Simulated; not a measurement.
Starting geometry of a relaxation of a model of amorphous In$_{9}$Ga$_{9}$Zn$_{9}$O$_{38}$Hf, as a machine-learned potential (CHGNet) left it. It is a model cell: composition and starting density were chosen by hand, and all elements were melted together.

```xyz
66
Lattice="9.4094 0.0000 0.0000 0.0000 9.4094 0.0000 0.0000 0.0000 9.4094" Properties=species:S:1:pos:R:3 pbc="T T T"
In     0.8593     5.3232     4.1239
In     7.3184     8.2922     0.2965
In     4.0174     8.3775     8.9198
In     3.4740     1.5333     6.7493
In     5.2284     5.0829     8.0823
In     6.9876     0.5102     6.5787
In     0.4311     0.7399     8.3793
In     0.9124     8.8763     5.0497
In     4.4270     0.3357     2.6158
Ga     0.6605     9.3036     2.0562
Ga     2.1016     6.5030     6.6474
Ga     3.5069     5.1291     1.4815
Ga     2.9847     7.2384     3.2677
Ga     6.8320     2.3403     3.6804
Ga     8.2574     4.1907     8.2949
Ga     1.8405     4.2113     8.0244
Ga     8.1771     7.0194     6.7275
Ga     7.1254     8.3097     3.5851
Zn     2.4911     2.2511     3.5145
Zn     6.4892     1.9942     0.3530
Zn     1.1072     6.6065     0.6980
Zn     0.1812     2.6550     5.6251
Zn     4.8517     7.4943     5.6994
Zn     2.8078     2.2239     0.4081
Zn     0.1100     3.2468     1.6974
Zn     4.0681     4.2774     4.8594
Zn     6.9785     4.7934     5.1932
O      8.8517     9.2011     3.4907
O      7.1012     7.1545     2.1018
O      8.1860     5.1130     6.6896
O      3.5157     3.2988     8.0526
O      0.3143     3.0326     7.8364
O      1.1406     6.9792     2.7372
O      8.5644     4.8240     0.6655
O      2.0611     4.1993     0.7210
O      3.9027     2.3240     4.8923
O      5.2573     5.0435     0.8992
O      1.4096     1.1971     6.1526
O      5.9311     3.9983     3.6362
O      6.2704     0.6135     3.5601
O      8.8934     8.8781     6.8651
O      6.5620     3.4325     8.3787
O      0.3929     6.8743     5.6194
O      0.0960     8.3827     0.5015
O      7.6357     0.8052     8.6691
O      6.8850     6.9505     8.1891
O      0.7947     3.1800     3.7109
O      1.1648     5.9712     8.2254
O      2.1154     4.6932     6.0079
O      7.6488     2.2323     5.4071
O      5.4510     0.0480     0.6757
O      4.7233     7.8742     3.5302
O      2.8009     7.6509     5.2839
O      2.1907     0.0940     3.1935
O      3.1953     7.0495     1.1130
O      2.6499     0.5778     8.5950
O      8.2163     5.1710     3.6667
O      3.8252     2.2317     2.0257
O      5.2644     5.3958     5.9545
O      0.8193     1.5300     1.0265
O      3.1401     5.2668     3.3421
O      7.4690     2.7994     1.9342
O      6.8996     7.8696     5.4103
O      3.8117     6.7422     7.6612
O      4.9618     9.3917     6.9658
Hf     7.0279     5.0126     2.0690
```

All values below come from PBE, scalar-relativistic without spin-orbit coupling (plane waves to 420 eV, PAW). Sampling: the zone centre alone; Fermi-Dirac width 0.02 eV; no spin polarisation. The cell may change its shape at fixed volume.

Cut-offs for bonds: In-In 3.12 Å, In-Ga 2.90 Å, In-Zn 2.90 Å, In-O 2.72 Å, In-Hf 3.23 Å, Ga-Ga 2.68 Å, Ga-Zn 2.68 Å, Ga-O 2.34 Å, Ga-Hf 3.01 Å, Zn-Zn 2.68 Å, Zn-O 2.44 Å, Zn-Hf 3.01 Å, O-O 1.58 Å, O-Hf 2.65 Å, Hf-Hf 3.34 Å. Two cations that share two anions don't count as bonded, nor two that share one unless they lie closer than In-In 3.04 Å, In-Ga 2.82 Å, In-Zn 2.82 Å, In-Hf 3.15 Å, Ga-Ga 2.61 Å, Ga-Zn 2.61 Å, Ga-Hf 2.93 Å, Zn-Zn 2.61 Å, Zn-Hf 2.93 Å, Hf-Hf 3.25 Å.

**Question.** What does the relaxation do?

**Answer.** The energy falls by 6 meV/atom in 13 steps, and the largest force component goes from 0.36 to 0.020 eV/Å. The calculation finished and met its thresholds. Stress components of up to 0.6 GPa stay. Mean coordination at one set of cut-offs (metal atoms count anions alone where O, N, F or Cl are present): In 5.56 to 5.56, Ga 4.44 to 4.56, Zn 4.56 to 4.44, O 3.61 to 3.61, Hf 6.00 to 6.00.

**Question.** Which 12 atoms move most, and how (Å, apart from the cell's own change and a common shift)?

**Answer.** 
| atom | dx | dy | dz |
|---|---|---|---|
| Zn26 | 0.15 | -0.04 | -0.20 |
| Ga14 | 0.15 | -0.01 | -0.03 |
| O49 | -0.13 | -0.03 | 0.02 |
| Ga18 | 0.11 | 0.03 | 0.02 |
| O54 | 0.00 | -0.10 | -0.04 |
| O33 | -0.03 | -0.10 | -0.02 |
| O55 | -0.03 | 0.10 | 0.01 |
| O39 | 0.02 | -0.08 | -0.06 |
| Ga13 | -0.08 | 0.06 | -0.02 |
| Ga12 | 0.00 | 0.10 | -0.01 |
| O52 | -0.08 | 0.00 | 0.05 |
| In9 | 0.06 | 0.02 | 0.06 |
